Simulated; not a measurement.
Band offset of CdSe/CdTe (001) on CdSe by the potential line-up, from a (001) superlattice of 8 double layers of CdSe and 12 of CdTe (both in the zinc blende type), in-plane lattice that of CdSe; the cell holds Cd20Se8Te12 (CdSe held in this type, which need not be the stable form). Offsets are the edge of CdTe less that of CdSe.

Values marked by level come from PBE (plane waves to 420 eV, PAW); HSE06 (plane waves to 420 eV, PAW). Geometries and values that name no level are of the first. Spin–orbit coupling is left out; with elements this heavy it can move edges by tenths of an eV. Its k-point mesh 6×6×1, Fermi–Dirac width 0.01 eV. HSE06 ran on meshes of its own (5×5×3); its edges and gaps are taken over the mesh and over extra points off it, mostly where PBE has its edges.

| quantity (eV) | CdSe | CdTe |
|---|---|---|
| valence edge over the bulk's mean potential (HSE06) | -0.226 | -0.108 |
| conduction edge over the same (HSE06) | 1.184 | 1.203 |

In the superlattice the mean electrostatic potential energy in CdTe lies +0.603 eV against that in CdSe (PBE).

**Question.** Work out the offsets and the type of alignment.

**Answer.** Valence: -0.108 − (-0.226) + (+0.603) = +0.721 eV. Conduction: 1.203 − (1.184) + (+0.603) = +0.622 eV. The junction is type II (staggered).
